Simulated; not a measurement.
Subject: the surface energy of the W(110) slab, the mean of its two faces. Reaction: 7 W (bcc) → cell A.

A: a slab of W (bcc, Im-3m) cut along (110), 7 atoms, oblique cell of 3.18 × 2.76 Å (7.2 Å²), symmetry Cmmm, 13.4 Å thick under 16 Å of vacuum, in-plane vectors held at the crystal's; planes from bottom to top: W × 7; all atoms within 0.5 Å of the crystal's sites, so no reconstruction; spin state with PBE: run without spin.

Method: PAW, neutral cells at 0 K with nuclei at rest, on structures from PBE. The program runs with its PAW set soft_1. Other levels take these structures. The lattices are those relaxed with PBE, so at other levels the solids can be strained, which adds to the spread. A dispersion term was computed beside PBE (D3(BJ)) and r2SCAN (D4) only, and is taken off here, so no value includes one. The runs are scalar-relativistic, without spin-orbit coupling.

Measured surface energy, not of this face alone: 3.27 J/m² (averaged over many facets (from liquid surface tension); sources disagree; as tabulated in arXiv:1904.00263). It is no value for one ideal face, so it sets the scale and ranks no level.

Task: What do the levels (PBE, LDA, PBEsol, RPBE, r2SCAN) give beside the measured value?

Result: 
| Functional | computed (J/m²) | computed less measured |
|---|---|---|
| PBE | 3.26 | -0.01 |
| LDA | 3.66 | 0.39 |
| PBEsol | 3.58 | 0.31 |
| RPBE | 3.09 | -0.18 |
| r2SCAN | 3.55 | 0.28 |

The levels span 0.57 J/m², from RPBE (3.09) to LDA (3.66).
